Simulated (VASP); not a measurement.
Lattice constant a of rock-salt oxides and chalcogenides of divalent metals: r2SCAN against PBE

VASP (plane waves, PAW); cells keep the symmetry of their structure type. Static lattice, each level at its own minimum.

Here x stands for PBE a and y for r2SCAN less PBE.

| solid | PBE a (Å) | r2SCAN less PBE (Å) | cut-off (eV) |
|---|---|---|---|
| CaO | 4.842 | ? | 520 |
| MgSe | 5.505 | -0.040 | 520 |
| CaSe | 5.966 | -0.021 | 520 |
| PbS | 6.009 | -0.033 | 520 |
| SnTe | 6.407 | -0.036 | 520 |
| BaS | 6.457 | -0.005 | 520 |
| SrTe | 6.725 | -0.013 | 520 |
| BaTe | 7.089 | -0.002 | 520 |

### Question
Fit y against x with a straight line, and predict the withheld value at x = 4.842.

### Answer
With u = x - 6.3, the rows have u = -0.7950, -0.3340, -0.2910, 0.1070, 0.1570, 0.4250, 0.7890. Means: u 0.0082857, y -0.0214. About the means, the sum of products is 0.037920 and the sum of squares of u is 1.6670; the slope is their ratio. Least squares gives y = -0.0216 + 0.02275·u. Residuals (row less fit): -0.0003, 0.0082, -0.0048, -0.0168, 0.0130, -0.0011, 0.0017; standard error 0.0105 (degrees of freedom: 5). The slope is 0.0227 with a standard error of 0.0081. At the withheld row, u = -1.4580, so y = -0.0216 + 0.02275 × (-1.4580) = -0.0548 Å. The calculation gives -0.030 Å, 0.0248 Å above the prediction (65.3 % of the range of y in the table). The row lies outside the fitted rows, so this is an extrapolation. From the scatter of the fitted rows alone, a prediction at this place has a standard error of 0.0163 Å, so the miss is 1.5 times that.

SnTe stands in this structure, which distorts at low temperature. The rows are a random draw from the solids of this series computed here; series whose standard error about the line passes 12 to 30 % of the range of y, or with no trend, aren't shown in this form.
